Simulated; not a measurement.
Surface energy of the (311) surface of fcc Rh in its 1x1 cell, outermost plane spacing 1.15 Å in the ideal cut, worked from total energies, which count from the potentials' own zero.

Level of theory: PBE (plane waves to 420 eV, PAW).

Model: 10-atom slab, 10.4 Å thick at the start (thin: gaps and levels are the slab's own), 14x9x1 mesh, Fermi-Dirac 0.1 eV, dipole correction, all atoms relaxed; held to the part of the start's symmetry that mesh and held atoms allow; no spin, no spin-orbit, no U.

```
quantity                                             value
------------------------------------------  --------------
slab, Rh10                                  -64025.1599 eV
bulk cell, Rh, on the slab's in-plane mesh   -6402.8881 eV
area of one face                                 12.163 Å²
```

What surface energy follows, as the mean over the slab's two faces?

the slab holds N = 10 bulk cells, so E(slab) − N·E(bulk) = 3.721 eV. Divided by 2A = 24.33 Å² this is 153.0 meV/Å², and with 1 eV/Å² = 16.02 J/m², γ = 2.45 J/m².
